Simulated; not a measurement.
Pd: energy against strain

Pd (fcc, Fm-3m, 14.949 Å³/atom at rest, cube axes along x, y and z) under a strain ε along a cube axis (axis z), the other axes held. r2SCAN in a plane-wave DFT program (PAW, default set), 500 eV, 29×29×29 Γ-centred mesh, Fermi-Dirac smearing 0.10 eV; ions are relaxed within the symmetry of each cell.

Here s stands for strain and y for E less E0.

| strain (%) | E less E0 (meV/atom) |
|---|---|
| -3.00 | ? |
| -1.50 | 1.82 |
| -1.00 | 0.69 |
| -0.50 | 0.09 |
| 0.00 | 0.00 |
| 0.50 | 0.40 |
| 1.00 | 1.28 |
| 1.50 | 2.62 |

Taking a parabola for y over the 7 complete rows: Least squares gives y = -0.001 + 0.2779·s + 0.9871·s². Residuals (row less fit): 0.017, -0.018, -0.017, 0.001, 0.015, 0.016, -0.017; standard error 0.020 (degrees of freedom: 4). Twice the quadratic coefficient over the volume, 2 × 0.9871 meV × 10⁴ × 0.1602 / 14.949 Å³, is the elastic constant C11 = 212 ± 1.9 GPa.

Estimate the missing y (s = -3.00); what did the run itself give?

y = -0.001 + 0.2779 × (-3.0) + 0.9871 × (-3.0)² = 8.049 meV/atom. The calculation gives 8.51 meV/atom, 0.461 meV/atom above the prediction (5.4 % of the range of y in the table). The row lies outside the fitted rows, so this is an extrapolation. From the scatter of the fitted rows alone, a prediction at this place has a standard error of 0.078 meV/atom, so the miss is 5.9 times that.

One order more, fitted to all 13 runs of the series, follows each within 0.01, so the miss is the next term of a smooth law. In a metal these values are sensitive to mesh and smearing; energies are taken to zero smearing, stresses follow the free energy. Rows are the converged runs of the series near zero and its far end; series whose fitted rows scatter by over a few per cent of the range, as at a crossing or softening among them, aren't shown in this form. Most that stay on the fit to the last digits aren't either.
